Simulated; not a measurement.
Base system: MoSe₂ in the 2H-MoS2 type structure (space group P6_3/mmc, No. 194; a = 3.2278 Å, c = 12.3469 Å; layered, stacked along the Cartesian z axis).

It is then changed as follows: the layers are restacked (one layer a cell, next layer shifted by a/√3 one way, start R3m; a/√3 is a third of the long diagonal of a hexagonal layer's cell, and shifts in brackets are in units of the in-plane vectors) and relaxed.

Levels (PAW): PBEsol-D3(BJ) (420 eV, spin-orbit coupling left out); r2SCAN (500 eV, scalar-relativistic without spin-orbit coupling).

The geometry is relaxed with PBEsol-D3(BJ).

| Quantity | Value |
|---|---|
| PBEsol-D3(BJ) smallest direct gap | 1.65 eV |
| PBEsol-D3(BJ) band gap | 0.54 eV |
| PBEsol-D3(BJ) gap character | indirect, T → Γ–S₀ (59 % along) |

With r2SCAN at the same geometry, the smallest direct gap goes up by 0.10 eV to 1.75 eV; the band gap increases by 0.14 eV (0.54 eV → 0.68 eV); the hole mass is 1.7 mₑ along k, 0.58 mₑ across (at T); the gap character (in this cell's own zone, which can be folded) remains indirect, T → Γ–S₀ (59 % along).

Single points use the geometry relaxed with PBEsol-D3(BJ). Masses are band curvatures over ±0.01 Å⁻¹ around the edge. Along k means along the line from Γ to the band edge. Whether these cells are dynamically stable was not tested. k-point labels follow each cell's own Brillouin zone.
